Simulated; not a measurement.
Unnamed-code run on AlN (F-43m, 2 atoms in the cell): self-consistent single point

Computed with PBEsol, default PAW files made with PBE (plane waves; the unnamed code).

The input file:

Unnamed-code input:
```yaml
# AlN
crystal:
  lattice:
    - [0.00000000, 2.20095000, 2.20095000]
    - [2.20095000, 0.00000000, 2.20095000]
    - [2.20095000, 2.20095000, 0.00000000]
  atoms:
    - { symbol: Al, position: [0.00000000, 0.00000000, 0.00000000] }
    - { symbol: N, position: [0.25000000, 0.25000000, 0.25000000] }
basis:
  ecutwfc: 30.9 Ry
kpoints:
  mp_grid:
    grid: [10, 10, 10]
hamiltonian:
  xc: pbesol
  pseudopotentials:
    kind: paw
scf:
  occupations:
    method: fermi_dirac
    width: 0.0037 Ry
output:
  forces: true
  eigenvalues: true
  stress: true
```

Log, with long lists cut:

```
WARN dft: RAYON_NUM_THREADS=1 ignored (pool sized by the plan → 1); use --threads N
Pseudopotentials: kind: paw
Pseudopotential: Al, paw, valence charge 3
Pseudopotential: N, paw, valence charge 5
Crystal: 2 atoms, lattice volume = 21.324 Å³
Basis set: ecut = 420.4159175005146 eV, 411 PW (Γ), exchange–correlation on 48×48×48 points (8 copies of the dense FFT grid, shifted against one another)
Bands: 8, of which v1, the nominal top of the filled ones, is band 4 counted from 1 (3 counted from 0)
Symmetry: 24 space group operations
Space group: F-43m (ITA 216), of the structure as read, at distance tolerance 2.8e-5 Å
k-points: 47 of 1000 (time reversal used)
PAW frozen core: Al, regenerated for the run's functional, and the local potential with it
PAW frozen core: N, regenerated for the run's functional, and the local potential with it
Initial density: superposition of atomic densities (neutral atoms: chi_scale 0, normalization atom), corrected by the library's trained network
Initial wavefunctions: pseudopotential atomic-orbital guess
Eigensolver: davidson
Functional: x = pbesol(κ = 0.804, μ = 0.12345679012345678), c = pbesol(β = 0.046)
SCF iter   1: F=—  HF=-905.916683 eV  |F-HF|=—  |Δ(HF+E_count)|=         —  Δρ=9.85e-3  dr2=2.23e-2  ethr=1.77e-3  ⟨swp⟩=4.7  Hψ=2751  notcnv=0
all-band conjugate gradients solve this SCF's bands
preconditioner: auto → none
SCF iter   2: F=—  HF=-905.911242 eV  |F-HF|=—  |Δ(HF+E_count)|=   5.44e-3  Δρ=4.33e-3  dr2=3.16e-3  ethr=2.79e-4  ⟨swp⟩=2.7  Hψ=1048  notcnv=0
SCF iter   3: F=—  HF=-905.910271 eV  |F-HF|=—  |Δ(HF+E_count)|=   9.70e-4  Δρ=6.05e-4  dr2=4.51e-5  ethr=3.95e-5  ⟨swp⟩=2.5  Hψ=605  notcnv=0
SCF iter   4: F=—  HF=-905.910305 eV  |F-HF|=—  |Δ(HF+E_count)|=   3.33e-5  Δρ=5.84e-5  dr2=2.53e-7  ethr=5.63e-7  ⟨swp⟩=2.0  Hψ=510  notcnv=0
iter 5 did not close the SCF: its close was put off for the readings that it lacked (scf_convergence_deferred on its scf_iter line)
SCF iter   5: F=-905.910305 eV  HF=-905.910305 eV  |F-HF|=1.03e-9  |Δ(HF+E_count)|=   1.11e-7  Δρ=5.22e-6  dr2=2.33e-9  ethr=3.16e-9  ⟨swp⟩=2.5  Hψ=565  notcnv=0
SCF iter   6: F=-905.910305 eV  HF=-905.910305 eV  |F-HF|=2.48e-11  |Δ(HF+E_count)|=   1.38e-9  Δρ=5.15e-7  dr2=1.85e-11  ethr=2.91e-11  ⟨swp⟩=1.0  Hψ=1133  notcnv=0
SCF 1 converged in 6 iterations: F = -905.910305 eV  dr2 = 1.85e-11
SCF converged after 6 iterations
Free energy (F): -905.910305 eV
Harris-Foulkes:  -905.910305 eV  (|F-HF|=2.48e-11)
Internal energy: -905.910305 eV  (E = F + TS)
E sigma→0 (E₀):  -905.910305 eV
Fermi energy:    8.272271 eV
--- Per-component energies (eV) ---
  E_band       = 12.951626
  E_kinetic    = 157.806900
  E_local      = -223.784012  (includes V_loc(G=0)·N_el)
  E_nonlocal   = 55.527514
  E_hartree    = 76.822655
  E_xc         = -100.387685
  E_vxc        = -107.074466  (∫ρ·V_xc dr)
  E_paw        = -577.624530  (= ΣΔE_a)
  E_vpaw       = -23.169702  (= ΣTr[D̂ρ^β])
  E_aug_tail   = 0.000093  (compensation charges beyond the density's cutoff)
  E_ewald      = -294.318478
  E_core_change = 0.047238  (= ΣΔE_core)
  E_smearing   = -0.000000  (= −TS)
  E_closure    = -0.000000  (closes the sum)
  Σ components = -905.910305   (vs F -905.910305, Δ=0.00e0)
--- Forces (eV/Å), atoms counted from 1 ---
  atom   1  Al     0.00000000     0.00000000    -0.00000000
  atom   2  N     -0.00000000     0.00000000    -0.00000000
  max |Σ_I F_I| component: 1.11e-16 eV/Å
--- Stress (GPa, compression-positive) ---
       -3.211020       0.000000      -0.000000
        0.000000      -3.211020       0.000000
       -0.000000       0.000000      -3.211020
  P = ⅓ Tr σ = -3.2110 GPa (-32.110 kbar)
  The stress holds the Pulay correction. Without it, at fixed plane waves, as pw.x and ABINIT print it: P = -3.7170 GPa
--- Band table (eV; the first three rows and the last of 47) ---
  k-point 0: bands = ["-8.1838", "6.6324", "6.6324", "6.6324", "10.5474", "18.8753", "18.8753", "18.8753"]
  k-point 1: bands = ["-8.0399", "5.8110", "6.5808", "6.5808", "11.2201", "18.4863", "19.0058", "19.0058"]
  k-point 2: bands = ["-7.6305", "4.2144", "6.4521", "6.4521", "12.3433", "17.6923", "18.9457", "18.9457"]
  k-point 46: bands = ["-5.4989", "2.5753", "3.5571", "4.0229", "12.2005", "17.1973", "18.6768", "18.8965"]
```

The run converged in 6 iterations.

The starting cell has typed, rounded lattice constants, without a prior relaxation at this level. Its lattice was rescaled by up to half a per cent. With a pressure of about -3 GPa the cell is away from its equilibrium volume at this level. The unnamed code's pressure includes its estimate of the finite-basis (Pulay) stress. Without the estimate this run gives -3.72 GPa.
